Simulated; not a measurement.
A set of related cells and their work function (top / bottom face where they differ).

Cell A: a slab of Pt (fcc, Fm-3m) cut along (111), 7 atoms, hexagonal cell of 2.81 Å (6.8 Å²), symmetry P-3m1, 13.7 Å thick under 16 Å of vacuum, in-plane vectors held at the crystal's; planes from bottom to top: Pt × 7; all atoms within 0.5 Å of the crystal's sites, so no reconstruction; spin state with PBE: run without spin, k-point mesh 19×19×1.
```
CELL_PARAMETERS angstrom
      2.80850     0.00000     0.00000
      1.40425     2.43224     0.00000
      0.00000     0.00000    29.75881
ATOMIC_POSITIONS crystal
  Pt 0.00000 0.00000 0.26900
  Pt 0.33333 0.33333 0.34656
  Pt 0.66667 0.66667 0.42319
  Pt 0.00000 0.00000 0.50000
  Pt 0.33333 0.33333 0.57681
  Pt 0.66667 0.66667 0.65344
  Pt 0.00000 0.00000 0.73100
```

Cell B: a slab of Pt (fcc, Fm-3m) cut along (100), 7 atoms, square cell of 2.81 Å (7.9 Å²), symmetry P4/mmm, 11.8 Å thick under 16 Å of vacuum, in-plane vectors held at the crystal's; planes from bottom to top: Pt × 7; all atoms within 0.5 Å of the crystal's sites, so no reconstruction; spin state with PBE: run without spin, k-point mesh 16×16×1.
```
Pt
1.0
    2.80850     0.00000     0.00000
    0.00000     2.80850     0.00000
    0.00000     0.00000    27.91548
Pt
7
Direct
  0.00000   0.00000   0.28873
  0.50000   0.50000   0.35796
  0.00000   0.00000   0.42877
  0.50000   0.50000   0.50000
  0.00000   0.00000   0.57123
  0.50000   0.50000   0.64204
  0.00000   0.00000   0.71127
```

Cell C: a slab of Pt (fcc, Fm-3m) cut along (110), 16 atoms, rectangular cell of 7.94 × 2.81 Å (22.3 Å²), symmetry Pmmm, 10.8 Å thick under 16 Å of vacuum, in-plane vectors held at the crystal's; planes from bottom to top: Pt | Pt2 × 7 | Pt; 2 Pt missing from the crystal's sites; spin state with PBE: run without spin, k-point mesh 6×16×1.
```
Pt
1.0
    7.94365     0.00000     0.00000
    0.00000     2.80850     0.00000
    0.00000     0.00000    27.23402
Pt
16
Direct
  0.50000   0.00000   0.30169
  0.24890   0.50000   0.34468
  0.75110   0.50000   0.34468
  0.00000   0.00000   0.38934
  0.50000   0.00000   0.40149
  0.24088   0.50000   0.44805
  0.75912   0.50000   0.44805
  0.00000   0.00000   0.50000
  0.50000   0.00000   0.50000
  0.24088   0.50000   0.55195
  0.75912   0.50000   0.55195
  0.00000   0.00000   0.61066
  0.50000   0.00000   0.59851
  0.24890   0.50000   0.65532
  0.75110   0.50000   0.65532
  0.50000   0.00000   0.69831
```

Plane-wave PAW calculations with the program, its PAW set soft_1, cutoff 420 eV, 500 eV for r2SCAN. The structures are at rest with PBE, within the held lattices; other levels are single points on them. Neutral cells; Fermi-Dirac smearing of at most 0.10 eV in the solids, energies taken to zero width. The lattices are those relaxed with PBE, so at other levels the solids can be strained, which adds to the spread. No structure search was made; lower ones may exist. The runs are scalar-relativistic, without spin-orbit coupling. Values are for these cell sizes. A dispersion term ran beside these levels; it doesn't touch the electrons. Vacuum level less Fermi level; the slabs are metallic.

**Question.** What does r2SCAN give for the work function (top / bottom face where they differ) of each cell (eV)?

**Answer.** 
| system | r2SCAN |
|---|---|
| A | 5.74 |
| B | 5.73 |
| C | 5.50 |

With r2SCAN the value is lowest for C; A and B are too close to rank with slabs this thin.

**Question.** How do the other levels compare?

**Answer.** 
| system | PBE |
|---|---|
| A | 5.68 |
| B | 5.66 |
| C | 5.45 |

With PBE too the value is lowest for C, and A and B are too close to rank.
